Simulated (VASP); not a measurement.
**Mg3Sb2: transverse stress against strain**

Mg3Sb2 (a-la2o3, P-3m1, 26.614 Å³/atom and stress up to 0.02 GPa in the relaxed cell, c along z) under a strain ε along c (axis z), the other axes held. PBE in VASP (plane waves, PAW), 480 eV, 8×8×4 Γ-centred mesh, Gaussian smearing 0.05 eV; ions are relaxed, or left where forces stay under 0.02 eV/Å, within the symmetry of each cell. Stress is positive for a compressed cell.

Here s stands for strain and y for stress xx.

```csv
strain (%),stress xx (GPa)
-3.00,?
-1.50,0.34
-1.00,0.23
-0.50,0.11
0.00,0.02
0.50,-0.09
1.00,-0.19
1.50,-0.29
```

Question: Using a straight line, estimate the missing y at s = -3.00 from the other rows, showing the fit.

Answer: Means: s 0, y 0.019. About the means, the sum of products is -1.4650 and the sum of squares of s is 7.0000; the slope is their ratio. Least squares gives y = 0.019 - 0.2093·s. Residuals (row less fit): 0.007, 0.002, -0.014, 0.001, -0.004, 0.000, 0.005; standard error 0.008 (degrees of freedom: 5). The slope gives the elastic constant C13 = 20.9 ± 0.3 GPa (± standard error of the fit, which holds the terms cut off). At the withheld row, y = 0.019 - 0.2093 × (-3.0) = 0.647 GPa. The calculation gives 0.76 GPa, 0.113 GPa above the prediction (10.8 % of the range of y in the table). The row lies outside the fitted rows, so this is an extrapolation. From the scatter of the fitted rows alone, a prediction at this place has a standard error of 0.012 GPa, so the miss is 9.4 times that.

A polynomial of degree 2 through the 12 other runs of the series gives 0.74 there, so most of the miss is curvature that the fit leaves out. This level leaves no gap over 0.05 eV at strain -3.00 %. Spin-orbit coupling is left out, which can shift these values for the heavy elements here. Rows are the converged runs of the series near zero and its far end, less any whose ions stayed unrelaxed beside relaxed ones; series whose fitted rows scatter by over a few per cent of the range, as at a crossing or softening among them, aren't shown in this form. Most that stay on the fit to the last digits aren't either.
